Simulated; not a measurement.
Si₃Ru₂ (Pbcn, No. 60): cohesive energy by level of theory

No measured value is used here.

| level (code) | value (eV/atom) |
|---|---|
| LDA | … |
| PBE | 6.06 |
| PBE-D3(BJ) | 6.57 |
| r²SCAN | 5.94 |
| r²SCAN+rVV10 | 6.20 |

Q: What belongs in the gaps?

A: 
- LDA, value (eV/atom): 7.38

Free atoms are spin-polarised, in the lowest state found; at levels without +SOC their spin–orbit coupling is left out.  LDA, PBE, PBE-D3(BJ), r²SCAN, r²SCAN+rVV10: the relaxation could not lower the start's symmetry, so the cell can be a saddle point above a distorted one. Each level is taken at its own relaxed cell. Cutoffs differ between the levels. The program's density-functional and Hartree–Fock values are scalar-relativistic unless marked +SOC, with PAW data made under PBE.
